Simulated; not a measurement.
Start from AlAs in the zinc blende structure (space group F-43m, No. 216; a = 5.6747 Å).

The change: every lattice vector is shortened by 1.79 %; the atoms relax in the strained cell.

Levels (PAW): PBEsol (420 eV, no spin-orbit coupling); HSE06+SOC (420 eV, noncollinear with spin-orbit coupling).

The geometry is relaxed with PBEsol.

- PBEsol valence-band top at Γ: 0.00, 0.00, 0.00 eV
- PBEsol band gap: 1.25 eV

Problem. Predict the valence-band top at Γ and band gap from HSE06+SOC.

Solution. The valence-band top at Γ (three highest Kramers pairs, from the VBM) becomes 0.00, 0.00, -0.33 eV (PBEsol: 0.00, 0.00, 0.00 eV); the band gap grows by 0.64 eV (1.25 eV → 1.89 eV). The threefold valence maximum splits by Δso ≈ 0.33 eV.

Single points use the geometry relaxed with PBEsol. HSE06 gaps are upper bounds (no full band path). The spin-orbit shifts are approximate. No phonon test of stability was made.
